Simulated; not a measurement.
The structure below was relaxed with plane-wave PAW DFT at the r2SCAN+rVV10 level (unnamed code 500 eV), without spin-orbit coupling, at pressure 30 GPa.

```
TaS2
1.0
    3.13746     0.00000     0.00000
   -1.56873     2.71712     0.00000
    0.00000     0.00000     5.16644
Ta S
1 2
Cartesian
  0.00000   0.00000   0.00000
  0.00000   1.81142   1.55473
  1.56873   0.90571   3.61171
```

Q: Find the space group and the Wyckoff positions.

A: Space group P-3m1 (No. 164); a = b = 3.1375 Å, c = 5.1664 Å, α = β = 90.00°, γ = 120.00°

```tsv
atom	site	symmetry	x	y	z
Ta	1a	-3m.	0.0000	0.0000	0.0000
S	2d	3m.	0.3333	0.6667	0.3009
```

Q: Describe the coordination.

A: The crystal has 3 atoms in its conventional cell. Conventional cell: a = 3.1375 Å, b = 3.1375 Å, c = 5.1664 Å, α = 90.00°, β = 90.00°, γ = 120.00°. Ta is surrounded by 6 S at 2.387 Å (octahedral). S sees 3 Ta at 2.387 Å (trigonal pyramidal). (Neighbours: up to the widest gap in distance over summed covalent radii, below 1.35, at either atom; cation-cation and far metal-metal contacts left out.)

Load acts through the strain it causes; cell and atoms are relaxed under it. No phonon test of stability was made. Competing high-pressure phases were not computed. The final runs are not spin-polarised. The cell was made from TaS2 in the CdI2 type structure (space group P-3m1, No. 164; layered, stacked along the Cartesian z axis) by this change: pressure 30 GPa.
